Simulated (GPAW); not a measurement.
Band structure of a (100) slab of CdS (cut from a parent of space group no. 186; 8 atoms in the cell).

```
CdS
1.0
    4.16884     0.00000     0.00000
    0.00000     6.77962     0.00000
    0.00000     0.00000    18.81380
Cd S
4 4
Direct
  0.82203   0.49123   0.43575
  0.32820   0.01404   0.37295
  0.31621   0.50352   0.63079
  0.82389   0.00230   0.56644
  0.81505   0.87140   0.43393
  0.31256   0.36929   0.37205
  0.31181   0.87431   0.62335
  0.84168   0.38191   0.56476
```

Method: PBE, GPAW PAW datasets PBE (gpaw-data 1.0.1) (plane waves; GPAW 25.7.0).

Settings: mode = pw; ecut = 600 eV; xc = PBE; kpts = 3 2 1; mesh shift (steps) = 0 0 0; occupations.name = fermi-dirac; occupations.width = 0.1 eV; nbands = -4; convergence.bands = -2; symmetry.symmorphic = false; symmetry.tolerance = 0.0005; maxiter = 100; bandpath_npoints = 40.

The starting cell comes from a database of computed structures (which also holds hypothetical and non-ambient phases and stackings), without a prior relaxation at this level. The slab is cut from that crystal, and its faces are unrelaxed. Its atoms were displaced at random. Spin polarisation is off, though cut faces can carry moments; a gap of a slab can lie between surface states.

### Question
Predict the gap along the standard path and the places of the band edges.

### Answer
The gap along the path is 0.94 eV, direct at Γ to within 0.01 eV.

Levels in eV from the top of the valence band on the SCF mesh, bands 33 to 40:
| point | 33 | 34 | 35 | 36 | 37 | 38 | 39 | 40 |
|---|---|---|---|---|---|---|---|---|
| Γ | -0.56 | -0.39 | -0.28 | 0.00 | 0.94 | 1.95 | 3.40 | 3.71 |
| X | -1.40 | -1.01 | -0.59 | -0.50 | 2.00 | 2.60 | 4.04 | 4.26 |
| S | -1.35 | -1.15 | -0.59 | -0.48 | 2.09 | 2.61 | 3.59 | 3.72 |
| Y | -0.55 | -0.48 | -0.45 | -0.40 | 1.74 | 2.25 | 3.52 | 3.62 |
